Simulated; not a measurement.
Start from BeSe in the zinc blende structure (space group F-43m, No. 216; a = 5.178 Å). Axes: x, y, z lie along the cube axes.

The values are results of an electronic-structure code, PBE, PAW, cutoff 420 eV, without spin-orbit coupling, not measurements.

Free-standing slabs (2 atom(s) a layer) normal to [110] with 15 Å of vacuum; in-plane cell held at bulk.

One change was made to it. Results:

The gap character is indirect, Γ → X; the band gap decreases by 0.84 eV (2.67 eV → 1.83 eV).

Which of these changes matches the shifts?
A. 4 layers
B. 3 layers
C. 5 layers
D. 1 layer
E. 6 layers

B, 3 layers. For comparison, the band gap in the other runs: 1 layer gives 2.58 eV; 4 layers gives 2.60 eV; 6 layers gives 2.41 eV; 5 layers gives 2.22 eV.

No phonon test of stability was made. k-point labels follow each cell's own Brillouin zone.
